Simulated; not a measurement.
Base system: NbN in the rock salt structure (space group Fm-3m, No. 225; a = 4.4221 Å; relaxed with 0.1 eV smearing). Axes: x, y, z lie along the cube axes.

Calculations: PBE, scalar-relativistic without spin-orbit coupling.

A first run, uniaxial strain ε_yy = +1.13 %, gives secant values C11 ≈ 600 GPa and C12 ≈ 130 GPa from its stress. A second run applies isotropic strain −2.43 %.

Problem. What does linear elasticity predict for the bulk modulus −ΔP/(ΔV/V₀) in the second run, and what does the run give?

Solution. Linear elasticity: (C11 + 2 C12)/3 = 290 GPa. The run gives 370 GPa; any difference comes from nonlinear terms at these strains and numerical noise.

No symmetry-breaking start was tried, so stability is untested. The final runs are not spin-polarised.
